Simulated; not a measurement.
Start from Pb in the fcc (Cu type) structure (space group Fm-3m, No. 225; a = 4.9341 Å; relaxed with 0.1 eV smearing). Axes: x, y, z lie along the cube axes.

Level of theory: PBEsol, PAW, cutoff 420 eV, no spin-orbit coupling.

It is then changed as follows: the cell is stretched by 2.00 % along z with no lateral relaxation; the atoms relax in the strained cell.

Problem. Predict the stress tensor and what it implies for the stiffness.

Solution. Stress of the strained cell less that of the base (GPa, compression positive):
```
   -0.8     0.0     0.0
    0.0    -0.8     0.0
    0.0     0.0    -1.1
```

Then −Δσ_ii/ε with ε = 0.0200 gives secant stiffness values (nonlinear terms included at this strain): C33 ≈ 53 GPa, C13 ≈ 40 GPa and C23 ≈ 40 GPa.

No phonon test of stability was made.
